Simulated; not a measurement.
## Ni3N: biaxial strain −3.54 %, plane normal [001], relaxed out of plane

The reference is Ni$_{3}$N (space group P6_322, No. 182; a = 4.546 Å, c = 4.240 Å; non-magnetic; a cell from a computed database, its experimental status unchecked). Axes: x lies along a and z along c of the hexagonal cell.

Perturbation: compressive biaxial strain of 3.54 % in the plane normal to [001], as in epitaxy on a mismatched substrate; the out-of-plane cell vector and the atoms relax.

Computed with PBEsol, no spin-orbit coupling. Settings: 12×12×11 k-points, 0.05 eV Fermi–Dirac smearing.

```tsv
quantity	base	changed	shift
volume per atom	9.49 Å³	9.21 Å³	-0.271 Å³
space group	P6_322 (No. 182)	P6_322 (No. 182)	–
pressure (mean of the normal stresses, compression positive)	0.0 GPa	8.0 GPa	+8.0 GPa
band gap	zero	zero	–
out-of-plane strain (rough)	–	+4.40 %	–
mean in-plane stress (compression positive) (rough)	–	+12.1 GPa	–
```

Without a gap, meshes like the base's 12×12×11 leave anisotropic stresses uncertain by several tenths of a GPa, and small strain energies with them. No phonon test of stability was made. Starting moments died away, wholly or in part, for the base; another magnetic solution may exist. All final runs are without spin polarisation.
